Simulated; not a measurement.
Cost and result by functional for the adsorption energy of CO on the 1x1 (100) surface of monoclinic ZrO2 (cut with top plane 2 O), one in a 1x1 cell, started at the site 'hollow O-O-O', in the program (plane waves, PAW). Single points on the PBE structure, on one kind of machine; costs are rough ratios of the slab run's core time (references not counted) to the cheapest single point. r2SCAN's cost holds its higher cutoff (500 against 420 eV). Differences are taken against HSE06 for comparison alone: no measured value is at hand, so the table doesn't rank accuracy. HSE06 ran on a coarser k-mesh, which lowers its cost and may carry part of its shift.

Host crystal: monoclinic ZrO2, with a band gap (PBE, scalar-relativistic without spin-orbit coupling).

Slab: 26 atoms, 9.4 Å thick at the start under the adsorbate (thin: gaps and levels are the slab's own); k 4x4x1, smearing 0.01 eV, dipole-corrected; 12 atoms held, the rest relaxed; no symmetry held; no spin, no spin-orbit, no U, no dispersion correction. At the end it is bonded to Zr. In PBE it is, or lies within 0.03 eV of, the lowest of the starts that converged. These notes are the PBE run's. Adsorption energies are against CO(g). A negative adsorption energy means that the adsorbate is more stable on the surface than in its reference.

```tsv
functional	relative cost	adsorption energy (eV)	less HSE06 (eV)
RPBE	1	-0.27	0.18
r2SCAN	2	-0.58	-0.13
HSE06	20	-0.45	0.00
PBE (the relaxed run's value)	–	-0.46	-0.01
```

The values span 0.31 eV, while the single points' costs differ by a factor of roughly 20. Differences are of unrounded values.

The program is a quantum-chemistry and plane-wave code.
